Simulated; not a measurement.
Structures of equal composition on the (100) surface of rock-salt TaC: Ti on all Ta sites of the second plane; Ti on all Ta sites of the top plane. The slabs share one bottom face, and each structure is named by its start. These are constructed structures in small cells; real faces may alloy, dewet or reconstruct in larger ones, and not all known structures of the face are among them. Slabs of about 11 Å with all that they carry, Fermi-Dirac smearing of 0.1 eV. Bottom of the slabs: a bare face, its two planes held. Relaxed from the named starts with such symmetry as they have, on meshes of like density; energies extrapolated to zero smearing; no spin-orbit coupling, no U. Spin-polarised runs, if any, are marked in brackets, and their order is one that fits the cell; the others ran without spin.

Host crystal: rock-salt TaC, a metal or without a clear band gap (PBE).

All values below come from r2SCAN, at the PBE geometry (plane waves to 500 eV, PAW).

Put the candidates in order of energy per 1x1 cell, lowest first, for r2SCAN, at the PBE geometry.

Ti on all Ta sites of the second plane (0.000 eV), Ti on all Ta sites of the top plane (0.512 eV)
